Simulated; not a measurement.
Three (001) junctions of the cubic perovskite type, all on the lattice of KTaO3.

Plane-wave PAW runs of the program at 420 eV without spin–orbit coupling: superlattices relaxed at PBE give the line-up of the potential, and HSE06 the edges of the strained bulks, on coarser meshes and at the points of PBE's edges. Conduction edges are the lowest valleys, and lattices are PBE's, which mostly lie over measured ones. Materials are held in the type named, stable or not, and perovskites are cubic and untilted by symmetry.

```csv
junction,valence offset (eV),conduction offset (eV)
SrTiO3 less SrHfO3,+0.21,-1.91
SrZrO3 less SrTiO3,-0.18,+1.49
```

Problem. What does the direct junction give for SrZrO3 less SrHfO3, and how well does transitivity hold?

Solution. Valence +0.07 eV and conduction -0.38 eV. The two steps sum to +0.03 eV for the valence edge, so the direct junction departs by +0.04 eV. The bulk edges cancel in the sum, so the departure lies in the three line-ups (interface dipoles, layer thickness, mesh).
